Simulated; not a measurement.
Input:

```
CdO
1.0
   -0.03802     2.38034     2.39250
    2.35710    -0.02265     2.37712
    2.33147     2.33934     0.00298
O Cd
1 1
Cartesian
  0.00000   0.00000   0.00000
  2.32527   2.34851   2.38630
```

No spin polarisation.

Computed with PBE, spin-orbit coupling left out. Γ-centred 12×12×12 mesh, Fermi–Dirac width 0.05 eV.

Question: Predict the pressure, band gap and space group.

Answer: Pressure (mean of the normal stresses, compression positive): 1.9 GPa
Band gap: zero
Space group: P-1 (No. 2)

The mesh was chosen for an insulator and is coarse for the gapless case. The cells carry an imposed strain or load. Whether these cells are dynamically stable was not tested. The final runs are not spin-polarised. The cell was made from CdO in the rock salt structure (space group Fm-3m, No. 225) by this change: strain tensor (xx, yy, zz, yz, xz, xy) = (−0.86, −0.53, −0.02, +0.39, −0.26, −1.34) %. A zero or small gap of CdO can be the functional's error rather than a property of the material.
